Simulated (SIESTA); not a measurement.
A self-consistent single point of a (100) slab of Ge3N4 (cut from a parent of space group no. 176; 14 atoms in the cell) with SIESTA.

Method: GGA revPBE, numerical atomic orbitals DZP, PseudoDojo PBE standard norm-conserving potentials (rewritten from UPF to PSML) run with SIESTA.

```xyz
14
Lattice="3.0527 0.0000 0.0000 0.0000 7.9704 0.0000 0.0000 0.0000 18.7821" Properties=species:S:1:pos:R:3 pbc="T T T"
Ge     2.2895     7.8081     9.4777
Ge     0.7632     2.6926    11.8601
Ge     0.7632     5.5080     7.8358
Ge     2.2895     1.0076     6.5297
Ge     2.2895     2.9502     9.0271
Ge     0.7632     7.5506    12.3107
N      2.2895     1.2652     8.3448
N      0.7632     5.2504     6.0207
N      2.2895     6.3496     8.3655
N      0.7632     0.1660     6.0000
N      0.7632     3.8251     8.5557
N      2.2895     6.6757    12.7821
N      2.2895     2.7259    10.8591
N      0.7632     7.7749    10.4787
```

Reference input (self-consistent single point, DFT, GGA revPBE, numerical atomic orbitals DZP, PseudoDojo PBE standard norm-conserving potentials (rewritten from UPF to PSML)): XC.functional = GGA; XC.authors = revPBE; potentials = PseudoDojo PBE standard; PAO.BasisSize = DZP; PAO.EnergyShift = 0.005 Ry; MeshCutoff = 300 Ry; kgrid.MonkhorstPack = 6 2 1; OccupationFunction = FD; ElectronicTemperature = 580.23 K; MaxSCFIterations = 150; SCF.Mixer.Method = Pulay; SCF.Mixer.Weight = 0.1. This run's input differs from it in these lines:

```diff
@@ -38,2 +38,3 @@
 PAO.EnergyShift              0.005 Ry
+PAO.SplitNorm                0.3
 MeshCutoff                   300 Ry
```

The program printed (abridged):

```
        iscf     Eharris(eV)        E_KS(eV)     FreeEng(eV)     dDmax    Ef(eV) dHmax(eV)
   scf:    1   -16679.900616   -16790.801264   -16790.866347  1.838140 -6.737548 24.341269
   scf:    2   -16718.135687   -16794.116049   -16794.158466  1.578213 -5.488963 30.980721
   scf:    3   -16830.769563   -16823.310354   -16823.338644  0.874060 -6.050541  6.908896
   scf:    4   -16833.674887   -16829.716077   -16829.770236  0.155079 -6.097890  4.033358
   scf:    5   -16831.889349   -16830.940876   -16830.991380  0.055419 -5.989111  2.851020
   [... 14 lines left out ...]
   scf:   20   -16831.699119   -16831.699082   -16831.755776  0.000209 -6.000145  0.002624
   scf:   21   -16831.699061   -16831.699072   -16831.755776  0.000176 -5.999999  0.000718
   scf:   22   -16831.699082   -16831.699077   -16831.755776  0.000069 -5.999892  0.000540
   scf:   23   -16831.699075   -16831.699076   -16831.755776  0.000008 -5.999933  0.000149
SCF Convergence by DM+H criterion
max |DM_out - DM_in|         :     0.0000084888
max |H_out - H_in|      (eV) :     0.0001487505
SCF cycle converged after 23 iterations

Using DM_out to compute the final energy and forces

siesta: E_KS(eV) =           -16831.6991

siesta: E_KS - E_eggbox =    -16831.6991

siesta: Atomic forces (eV/Ang):
     1    0.000000   -0.158724   -0.039452
     2   -0.000000   -0.707376    3.132836
     3    0.000000    0.580141   -0.729119
     4    0.000000   -1.871796   -0.812777
     5   -0.000000    0.010099   -0.225540
     6   -0.000000   -1.524138    0.993801
     7   -0.000000    1.019491    0.335016
     8    0.000000   -0.122032   -1.465409
     9   -0.000000    0.485816    0.647700
    10   -0.000000    0.593950   -0.929256
    11    0.000000   -0.203512   -0.006966
   [... lines left out ...]
siesta: FreeEng =    -16831.755776
siesta: Cell volume =        456.990743 Ang**3
siesta:          55.26687327         28.65076474  kBar
   [... lines left out ...]
     7    -1.239438    6.239438  N
     8    -0.370410    5.370410  N
     9    -1.307283    6.307283  N
    10    -0.840633    5.840633  N
    11    -1.291019    6.291019  N
    12    -0.870748    5.870748  N
    13    -1.243325    6.243325  N
    14    -1.245625    6.245625  N
 Total     0.000000

siesta: Electric dipole (a.u.)  =    0.000000   -0.000000    0.414580
siesta: Electric dipole (Debye) =    0.000000   -0.000000    1.053757
```

The run converged in 23 iterations. Against the reference run the free energy goes down by 54.6 meV/atom, the largest force goes from 3.382 to 3.212 eV/Å and the gap on the mesh goes from 0.063 to 0.077 eV.

The starting cell comes from a database of computed structures (which also holds hypothetical and non-ambient phases and stackings), without a prior relaxation at this level. The slab is cut from that crystal, and its faces are unrelaxed. Its lattice was rescaled in the plane by a random factor within 2.5 % of one. Spin polarisation is off, though cut faces can carry moments; a gap of a slab can lie between surface states. Values carry the incompleteness of an atom-centred basis. Forces in this geometry exceed 1 eV/Å.

Cost on one core of a shared machine: roughly 60 s.
